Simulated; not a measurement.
Partial pair distribution functions of a relaxed model of amorphous silicon nitride (Si$_{30}$N$_{40}$), broadened by 0.06 Å; density 3.03 g/cm³. All values below come from PBE, scalar-relativistic without spin-orbit coupling (plane waves to 420 eV, PAW).

A CHGNet melt-quench gave the starting glass, which DFT then relaxed. N atoms were pushed apart under 1.9 Å during the dynamics, to hinder bonds among them. The hot cell started wider than the set density and was brought back towards it in steps. It is the lowest in DFT energy of 2 quenches. It is a model cell: composition and starting density were chosen by hand, and all elements were melted together. No dispersion term was used. A short ab initio anneal came between quench and relaxation. Its density started from a set value of 3.07 and ended at 3.03 g/cm³. The simulated quench (nominally 91 K/ps over its main leg) is rapid and tends to freeze in more defects than a deposited or slowly cooled glass has. Values belong to this one cell and scatter from quench to quench. The volume was free in the relaxation, at fixed shape. Stress components on the final sampling reach 8.3 GPa.

| r (Å) | g Si-N | g Si-Si | g N-N |
|---|---|---|---|
| 1.45 | 0.00 | 0.00 | 0.00 |
| 1.55 | 0.31 | 0.00 | 0.00 |
| 1.65 | 3.98 | 0.00 | 0.00 |
| 1.75 | 9.78 | 0.00 | 0.00 |
| 1.85 | 4.68 | 0.00 | 0.00 |
| 1.95 | 0.85 | 0.00 | 0.00 |
| 2.05 | 0.19 | 0.00 | 0.00 |
| 2.15 | 0.13 | 0.01 | 0.00 |
| 2.25 | 0.01 | 0.14 | 0.01 |
| 2.35 | 0.00 | 0.13 | 0.18 |
| 2.45 | 0.00 | 0.49 | 0.67 |
| 2.55 | 0.00 | 0.90 | 1.37 |
| 2.65 | 0.10 | 0.65 | 2.07 |
| 2.75 | 0.36 | 1.44 | 2.84 |
| 2.85 | 0.41 | 2.31 | 3.21 |
| 2.95 | 0.41 | 2.68 | 3.40 |
| 3.05 | 0.48 | 2.39 | 2.36 |
| 3.15 | 0.76 | 2.57 | 1.21 |
| 3.25 | 1.04 | 2.10 | 0.74 |
| 3.35 | 0.93 | 1.12 | 0.54 |
| 3.45 | 1.03 | 0.66 | 0.26 |
| 3.55 | 1.19 | 0.48 | 0.33 |
| 3.65 | 1.17 | 0.26 | 0.36 |
| 3.75 | 1.30 | 0.48 | 0.53 |
| 3.85 | 1.34 | 0.68 | 0.62 |
| 3.95 | 1.54 | 0.44 | 0.65 |
| 4.05 | 1.60 | 0.51 | 0.52 |
| 4.15 | 1.63 | 1.06 | 0.53 |
| 4.25 | 1.67 | 1.14 | 0.58 |
| 4.35 | 1.58 | 0.99 | 0.88 |
| 4.45 | 1.24 | 0.76 | 1.05 |
| 4.55 | 0.96 | 0.86 | 1.18 |

Within 2.24 Å each Si has 4.07 N neighbours on average.
